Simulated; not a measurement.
BaC₂ (R-3m, No. 166; start mp-1018141), treated with G0W0@PBEsol (plane waves, hard PAW, contour deformation).

The cell is the one relaxed with PBEsol. Conventional cell: a = 5.0846 Å, b = 5.0846 Å, c = 7.3675 Å, α = 90.00°, β = 90.00°, γ = 120.00°.

The quasiparticle gap at Γ at a fixed k mesh 2×2×2:

```json
[
 {"response cutoff": "200 eV, 649 empty bands", "value (eV)": "3.172"},
 {"response cutoff": "250 eV, 907 empty bands", "value (eV)": "3.195"},
 {"response cutoff": "300 eV, 1192 empty bands", "value (eV)": "3.209"},
 {"response cutoff": "400 eV, 1835 empty bands", "value (eV)": "3.225"}
]
```

Task: Taking the value to converge with the response cutoff E as E^(−3/2), extrapolate from the last two rows.

Result: With y = y∞ + c/w and weights w = 5196 and 8000 for the last two rows, y∞ = (w2 y2 − w1 y1)/(w2 − w1) = (8000 × 3.225 − 5196 × 3.209)/2804 = 3.255 eV, which lies 0.030 beyond the last row. Successive pairs of rows give 3.253, 3.254, 3.255. The limit also hangs on the law assumed, so its last digits aren't firm.

The other settings are not extrapolated, so this is the limit in one setting alone.

The smallest gap on this mesh is indirect, 2.35 eV at the 400 eV response cutoff: the valence top lies at the zone-boundary point (½, ½, ½), the conduction bottom at Γ.

Spin–orbit coupling is not included.

A start named mp-… is a Materials Project structure, which can be a computed phase never made.

The program is a code for electronic structure.
